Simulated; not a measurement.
Band offsets of GaAs less AlAs at a (001) junction, both in the zinc blende type on the lattice of AlAs strained by +3 %, plain interfaces, from a 6/6 superlattice relaxed at PBE. Every level ran on that geometry; hybrids on coarser meshes.

Methods: PBE (plane waves to 420 eV, PAW); HSE06 (plane waves to 420 eV, PAW); HSE06 with spin-orbit coupling (plane waves to 420 eV, PAW). Geometries and values that name no level are of the first. Values not marked SOC have no spin–orbit coupling; PBE gaps are too small against experiment. Its k-point mesh 8×8×1, Fermi–Dirac width 0.01 eV. HSE06 ran on meshes of its own (5×5×4, 4×4×1, 4×4×3); its edges and gaps are taken over the mesh and over extra points off it, mostly where PBE has its edges.

| level | valence offset (eV) | conduction offset (eV) | alignment |
|---|---|---|---|
| HSE06 | +0.49 | -0.78 | type I |
| HSE06+SOC | +0.50 | -0.77 | type I |

Why is there no PBE row?

PBE closes the gap of the strained GaAs, though not that of the strained AlAs or of the superlattice. Counting bands then no longer tells GaAs's valence edge from its conduction edge, and the offsets need both.
